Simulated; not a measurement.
The reference is ZnS in the zinc blende structure (space group F-43m, No. 216; a = 5.357 Å). Axes: x, y, z lie along the cube axes.

Method: PBEsol, no SOC.

Base values:

Shortest interatomic distance: 4.383 bohr
Band gap: 2.09 eV

Modification: tensor shear ε_xy = +1.43 % (engineering shear γ = 0.0286), atoms relaxed at fixed cell.

Question: Estimate the effect on the largest internal atomic displacement, shortest interatomic distance, stress, band gap and energy relative to the base.

Answer: The largest internal atomic displacement comes out as 0.014 Å; the shortest interatomic distance drops by 0.010 bohr, from 4.383 bohr to 4.373 bohr; the stress (xx, yy, zz, yz, xz, xy; compression positive) amounts to (0.00, 0.00, -0.02, 0.00, 0.00, -1.39) GPa; the band gap falls by 0.092 eV, from 2.09 eV to 1.99 eV; the energy grows by 2.4 meV/atom.

The cells carry an imposed strain or load. No phonon test of stability was made.
